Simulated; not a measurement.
BaS (Fm-3m), the program with PBEsol, rigid bands: band gap 2.04 eV, N_c = 2.74e19 cm⁻³ and N_v = 1.20e20 cm⁻³ at 300 K, conductivity masses of 0.435 mₑ (electrons) and 0.828 mₑ (holes). Take k_BT = 0.02585 eV.

What thermal injection velocity √(2k_BT/πm) limits a ballistic channel?

8.16e6 cm/s for electrons and 5.91e6 cm/s for holes, a ratio of √(m_h/m_e) = 1.38, for dilute carriers.

What built-in voltage has an abrupt junction with N_A = 1e17 and N_D = 1e17 cm⁻³, all dopants ionised?

V_bi = E_g/e − (k_BT/e) ln(N_c N_v/(N_A N_D)) = 2.04 − 0.02585 × 12.70 = 1.71 V. It follows the computed gap one for one.

Find the intrinsic carrier density and the intrinsic Fermi level.

n_i = √(N_c N_v) exp(−E_g/2k_BT) = 5.73e19 × exp(−39.46) = 4.2e2 cm⁻³. The level lies (k_BT/2) ln(N_v/N_c) = 19 meV from mid-gap (positive towards the conduction band). Each 0.1 eV added to the gap lowers n_i by a factor of 6.9.

PBEsol underestimates the gaps of such insulators, so the real n_i is far lower and the real built-in voltage higher than these. N_c and N_v come from the computed density of states; the injection velocities treat each carrier as one isotropic parabolic band with its conductivity mass, which is approximate. Masses take one relaxation time for all states. Spin-orbit coupling is left out; where it splits the top of the valence band, N_v and the p-type Seebeck coefficient come out somewhat high without it.

Formula and space group known from diffraction (Crystallography Open Database), not checked to be the room-temperature form: BaS (Fm-3m).
